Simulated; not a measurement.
# A computed series for AlAs: pressure series

Base system: AlAs in the wurtzite structure (space group P6_3mc, No. 186; a model cell, its experimental status unchecked).

```yaml
crystal:
  lattice:
    - [4.04122, 0.00000, 0.00000]
    - [-2.02061, 3.49980, 0.00000]
    - [0.00000, 0.00000, 6.64341]
  atoms:
    - { symbol: Al, position: [0.66667, 0.33333, 0.99985] }
    - { symbol: Al, position: [0.33333, 0.66667, 0.49985] }
    - { symbol: As, position: [0.66667, 0.33333, 0.62535] }
    - { symbol: As, position: [0.33333, 0.66667, 0.12535] }
```

Cell and atoms are relaxed at each pressure.

All numbers come from PBE/PAW, without spin-orbit coupling, earlier PAW set.

Two rows of this table had their results exchanged by mistake.

```tsv
pressure	volume per atom (Å³)	shortest distance (Å)	band gap
pressure −2 GPa	24.25	2.504	1.55 eV
pressure −1 GPa	15.81	2.172	0.75 eV
pressure 1.8 GPa	22.90	2.457	1.72 eV
pressure 4.2 GPa	22.22	2.433	1.74 eV
pressure 9 GPa	21.11	2.392	1.70 eV
pressure 18 GPa	19.57	2.332	1.63 eV
pressure 30 GPa	18.12	2.274	1.47 eV
pressure 45 GPa	16.81	2.218	1.13 eV
pressure 60 GPa	23.85	2.490	1.65 eV
```

Q: Which two?

A: The rows for pressure −1 GPa and pressure 60 GPa: the volume has to fall steadily with pressure, so 23.85 Å³ belongs to pressure −1 GPa and 15.81 Å³ to pressure 60 GPa.

Load acts through the strain it causes; cell and atoms are relaxed under it. Stability against distortions was not tested. No other phases were tried under pressure. This is not the structure that AlAs has at room temperature and ambient pressure.
